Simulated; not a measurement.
## HgS: thickness series

Base system: HgS in the zinc blende structure (space group F-43m, No. 216; a = 5.876 Å). Axes: x, y, z lie along the cube axes.

Free-standing slabs (2 atom(s) a layer) normal to [110] with 15 Å of vacuum; in-plane cell held at bulk.

Method: plane-wave PAW DFT at the PBEsol level (unnamed code 420 eV), no spin-orbit coupling, earlier PAW set.

Notes on the quantities. excess energy per area of both faces: slab less bulk energy over the cell's area: twice a surface energy; uncertain by up to 0.09 J/m²; layer's space group: with vacuum.

```json
[
 {"change": "base", "band gap": "zero", "gap character": "–", "excess energy per area of both faces": "–", "layer's space group": "–", "thickness between the outermost nuclei": "–"},
 {"change": "1 layer", "band gap": "1.97 eV", "gap character": "indirect, U → Γ", "excess energy per area of both faces": "–", "layer's space group": "Pmm2 (No. 25)", "thickness between the outermost nuclei": "–"},
 {"change": "2 layers", "band gap": "1.18 eV", "gap character": "direct at Γ", "excess energy per area of both faces": "0.38 J/m²", "layer's space group": "Pmn2_1 (No. 31)", "thickness between the outermost nuclei": "2.44 Å"},
 {"change": "3 layers", "band gap": "0.84 eV", "gap character": "direct at Γ", "excess energy per area of both faces": "0.56 J/m²", "layer's space group": "Pmm2 (No. 25)", "thickness between the outermost nuclei": "4.44 Å"},
 {"change": "4 layers", "band gap": "…", "gap character": "direct at Γ", "excess energy per area of both faces": "…", "layer's space group": "Pmn2_1 (No. 31)", "thickness between the outermost nuclei": "6.59 Å"},
 {"change": "5 layers", "band gap": "0.50 eV", "gap character": "direct at Γ", "excess energy per area of both faces": "0.5 J/m²", "layer's space group": "Pmm2 (No. 25)", "thickness between the outermost nuclei": "8.62 Å"},
 {"change": "6 layers", "band gap": "0.41 eV", "gap character": "direct at Γ", "excess energy per area of both faces": "0.5 J/m²", "layer's space group": "Pmn2_1 (No. 31)", "thickness between the outermost nuclei": "10.72 Å"},
 {"change": "7 layers", "band gap": "0.30 eV", "gap character": "direct at Γ", "excess energy per area of both faces": "0.5 J/m²", "layer's space group": "Pmm2 (No. 25)", "thickness between the outermost nuclei": "12.79 Å"}
]
```

### Question
Complete the table.

### Answer

- 4 layers, band gap: 0.70 eV
- 4 layers, excess energy per area of both faces: 0.45 J/m²

The excess energy carries the mismatch between the slab's and the bulk's meshes. Spin-orbit coupling, missing from the scalar runs, can matter with Hg. No phonon test of stability was made. The final runs are not spin-polarised. The zero or small gap of HgS can change with the level of theory. k-point labels follow each cell's own Brillouin zone.
